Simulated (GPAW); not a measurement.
Worked example: self-consistent single point of InAgTe₂ (I-42d, 8 atoms in the cell) in GPAW.

Computed with PBE, GPAW PAW datasets PBE (gpaw-data 1.0.1) (plane waves; GPAW).

```yaml
crystal:
  lattice:
    - [-3.22256, 3.22256, 6.37374]
    - [3.22256, -3.22256, 6.37374]
    - [3.22256, 3.22256, -6.37374]
  atoms:
    - { symbol: In, position: [0.50000, 0.50000, 0.00000] }
    - { symbol: In, position: [0.25000, 0.75000, 0.50000] }
    - { symbol: Ag, position: [0.00000, 0.00000, 0.00000] }
    - { symbol: Ag, position: [0.75000, 0.25000, 0.50000] }
    - { symbol: Te, position: [0.37500, 0.37135, 0.49635] }
    - { symbol: Te, position: [0.62865, 0.12500, 0.00365] }
    - { symbol: Te, position: [0.87500, 0.87865, 0.50365] }
    - { symbol: Te, position: [0.12135, 0.62500, 0.99635] }
```

Reference input (self-consistent single point, DFT PBE, plane waves, GPAW PAW datasets PBE (gpaw-data 1.0.1)): mode = pw; ecut = 600 eV; xc = PBE; kpts = 5 5 5; mesh shift (steps) = 0 0 0; occupations.name = methfessel-paxton; occupations.width = 0.136 eV; occupations.order = 1; nbands = -4; convergence.bands = -2; symmetry.symmorphic = false; symmetry.tolerance = 0.0005. This run's input differs from it in these lines:

```diff
@@ -20,6 +20,5 @@
             xc='PBE',
-            kpts=(5, 5, 5),
+            kpts=(7, 7, 7),
             occupations={'name': 'methfessel-paxton', 'width': 0.136, 'order': 1},
-            nbands=-4,
-            convergence={'bands': -2},
+            nbands=-12,
             symmetry={'symmorphic': False, 'tolerance': 0.0005},
```

Log, with long lists cut:

```
     iter     time        total  log10-change:
                         energy   eigst   dens
iter:   1 --:--:--   -26.944961
iter:   2 --:--:--   -26.847503   -1.53  -1.38
iter:   3 --:--:--   -26.505417   -1.45  -1.40
iter:   4 --:--:--   -26.534788   -2.63  -1.71
iter:   5 --:--:--   -26.654568   -1.59  -1.78
iter:   6 --:--:--   -26.415162   -2.44  -2.16
iter:   7 --:--:--   -26.395877   -2.90  -2.43
iter:   8 --:--:--   -26.394504c  -4.14  -2.72
iter:   9 --:--:--   -26.394203c  -5.19  -2.90
iter:  10 --:--:--   -26.394223c  -5.00  -3.04
iter:  11 --:--:--   -26.394192c  -5.85  -3.42
iter:  12 --:--:--   -26.394205c  -6.66  -3.50
iter:  13 --:--:--   -26.394155c  -6.02  -3.54
iter:  14 --:--:--   -26.394157c  -6.66  -3.59
iter:  15 --:--:--   -26.394157c  -6.12  -3.62
iter:  16 --:--:--   -26.394155c  -6.75  -4.04c
iter:  17 --:--:--   -26.394156c  -7.59c -4.04c
Converged after 17 iterations.

Dipole moment: (0.958473, -0.958473, 0.000006) |e|*Ang

Energy contributions relative to reference atoms: (reference = -1348309.225763)

Kinetic:        +68.771001
Potential:      -67.443737
External:        +0.000000
XC:             -28.924088
Entropy (-ST):   +0.001439
Local:           +1.201708
SIC:             +0.000000
--------------------------
Free energy:    -26.393677
Extrapolated:   -26.394156

Showing only first 2 kpts
 Kpt  Band  Eigenvalues  Occupancy
  0    40      4.27924    1.81582
  0    41      4.35866    0.98281
  0    42      4.57437   -0.04647
  0    43      6.34672   -0.00000

  1    40      4.06090    2.00859
  1    41      4.22397    2.04590
  1    42      5.43132   -0.00000
  1    43      6.39452   -0.00000

Fermi level: 4.35728

No gap
   [... lines left out ...]
  2 Ag    0.00000    0.00000    0.00000
  3 Ag    0.00000    0.00000    0.00000
  4 Te   -0.14212    0.00000    0.00000
  5 Te    0.00000    0.14212    0.00000
  6 Te    0.14212    0.00000    0.00000
  7 Te   -0.00000   -0.14212    0.00000

Stress tensor:
    -0.013785    -0.000000    -0.000000
    -0.000000    -0.013785     0.000000
    -0.000000     0.000000    -0.013344
Stress (GPa, Voigt): [-2.2085 -2.2085 -2.1379  0.     -0.     -0.    ]
```

The run converged in 17 iterations. GPAW prints stress with tension positive. Against the reference run the free energy stays essentially unchanged (within 1 meV/atom), the pressure stays at 2.18 GPa and the largest force goes from 0.148 to 0.142 eV/Å.

The starting cell comes from a database of computed structures (which also holds hypothetical and non-ambient phases and stackings), without a prior relaxation at this level. Its lattice was rescaled by a random factor within 2.5 % of one. The log's "No gap" is an artefact of the smearing, which puts the Fermi level just below the highest valence level at Γ (band 41). The next band there lies about 0.22 eV higher, and the reference run prints a gap of 0.216 eV.

Cost on one core of a shared machine: roughly 7 min.
